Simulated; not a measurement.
## Several settings converged on MgZrF₆ (I4mm, 8 atoms in the cell)

```
CELL_PARAMETERS angstrom
      0.00000     4.00795     4.00795
      4.00795     0.00000     4.00795
      4.00795     4.00795     0.00000
ATOMIC_POSITIONS crystal
  Mg 0.50624 0.50624 0.49376
  Zr 0.00000 0.00000 0.00000
  F  0.74762 0.25238 0.25238
  F  0.25238 0.74762 0.74762
  F  0.25238 0.74762 0.25238
  F  0.74762 0.25238 0.74762
  F  0.25238 0.25238 0.74762
  F  0.74762 0.74762 0.25238
```

Base method: PBEsol, default PAW files made with PBE (plane waves).

Base settings: basis.ecutwfc = 420 eV; kpoints.mp_grid.grid = 5 5 5; hamiltonian.xc = pbesol; hamiltonian.pseudopotentials = {kind: paw} (the program's default PAW files); scf.occupations.method = fixed.

The count of work is k-points × plane waves × bands × iterations; it is no time. Core times come from one kind of shared machine, to one figure; runs under 30 s give none.

**The cutoff for other potential files**

Level: DFT, PBEsol, plane waves, harder PAW files (source: dft) made with PBE.

In this ladder: hamiltonian.pseudopotentials = {kind: paw, source: dft}.

The second cell is the first with its lattice scaled by 0.98.

The mesh stays at the base's, so the ladder's end is converged at best in this setting alone.

The first pressure column holds the program's estimate of the finite-basis (Pulay) stress, which hides part of the cutoff error; the other is without it.

Only quantities that move along the ladder and can be compared are tabulated.

```tsv
basis.ecutwfc	free energy less the last step's (meV/atom)	energy of the compressed cell less the first (meV/atom)	pressure (GPa)	pressure without the Pulay estimate (GPa)	largest difference of a force vector from the last step's (eV/Å)	count of work / last	core time / last (rough)
470 eV	2436.07	16.79	-0.94	-93.52	0.113	0.11	–
580 eV	604.69	6.53	-1.72	-32.20	0.012	0.14	–
735 eV	67.84	8.99	-1.54	-6.67	0.002	0.21	–
890 eV	4.57	8.82	-1.56	-2.08	0.000	0.28	–
1050 eV	0.29	8.83	-1.55	-1.57	0.000	0.35	0.4
1260 eV	0.18	8.82	-1.56	-1.56	0.000	0.47	0.5
1575 eV	0.10	8.82	-1.56	-1.56	0.000	0.65	0.7
2100 eV	0.00	8.82	-1.56	-1.56	0.000	1.0	1
```

Coarsest basis.ecutwfc that holds the pressure within 0.1 GPa of the last step, with all finer ones: 735 eV, at 0.21 of the last step's count of work; the step before is off by 0.16 GPa.

Coarsest basis.ecutwfc that holds the free energy within 0.5 meV/atom of the last step, with all finer ones: 1050 eV, at 0.35 of the last step's count of work and about 0.4 of the last step's time; the step before is off by 4.6 meV/atom.

Coarsest basis.ecutwfc that holds the energy of the compressed cell less the first within 0.5 meV/atom of the last step, with all finer ones: 735 eV, at 0.21 of the last step's count of work; the step before is off by 2.3 meV/atom.

The energy difference between the two cells stays within 1 meV/atom of the last step's from 735 eV on, the total only from 1050 eV on: much of the error is common to both cells and cancels.

At the lowest cutoff the pressure without the Pulay estimate lies 92.0 GPa under the last step's, the usual sign of Pulay stress in an incomplete plane-wave basis.

**The density cutoff**

The second cell is the first with its lattice scaled by 0.98.

The mesh stays at the base's, so the ladder's end is converged at best in this setting alone.

Only quantities that move along the ladder and can be compared are tabulated.

| basis.ecutrho_ratio | free energy less the last step's (meV/atom) | energy of the compressed cell less the first (meV/atom) | pressure (GPa) |
|---|---|---|---|
| 2 | -5.33 | 9.83 | -0.85 |
| 3 | 0.14 | 9.04 | -1.54 |
| 4 | 0.00 | 8.99 | -1.53 |
| 5 | 0.00 | 8.99 | -1.53 |
| 6 | 0.00 | 8.99 | -1.53 |
| 8 | 0.00 | 8.99 | -1.53 |
| 10 | 0.00 | 8.99 | -1.53 |
| 12 | 0.00 | 8.99 | -1.53 |
| 16 | 0.00 | 8.99 | -1.53 |

Coarsest basis.ecutrho_ratio that holds the pressure within 0.2 GPa of the last step, with all finer ones: 3; the step before is off by 0.67 GPa.

Coarsest basis.ecutrho_ratio that holds the free energy within 0.5 meV/atom of the last step, with all finer ones: 3; the step before is off by 5.3 meV/atom.

Coarsest basis.ecutrho_ratio that holds the energy of the compressed cell less the first within 0.2 meV/atom of the last step, with all finer ones: 3; the step before is off by 0.84 meV/atom.

The energy difference between the two cells stays within 1 meV/atom of the last step's from 2 on, the total only from 3 on: much of the error is common to both cells and cancels.

**The relaxed cell against the cutoff**

On MgZrF6 (Fm-3m, 8 atoms in the cell): atoms on their sites.

In this ladder: relax = cell and atoms.

The mesh stays at the base's, so the ladder's end is converged at best in this setting alone.

Only quantities that move along the ladder and can be compared are tabulated.

```csv
basis.ecutwfc,relaxed volume (Å³/atom),relaxation steps
250 eV,15.490,23
295 eV,15.757,15
355 eV,15.956,10
420 eV,15.937,7
505 eV,15.924,4
630 eV,15.924,4
840 eV,15.924,4
```

Coarsest basis.ecutwfc that holds the relaxed volume within 0.016 Å³/atom of the last step, with all finer ones: 420 eV; the step before is off by 0.033 Å³/atom.

At the lowest cutoff the cell relaxes to a volume 2.7 % smaller than at the highest. The program relaxes on a stress corrected for the finite basis.

On the base run: the starting cell comes from a database of computed structures (which also holds hypothetical and non-ambient phases and stackings), without a prior relaxation at this level. Its lattice was rescaled by up to half a per cent. One atom was moved a little off its site on purpose.

Left out of this page: 1 run of the series failed or unconverged.

Keys are those of the program.
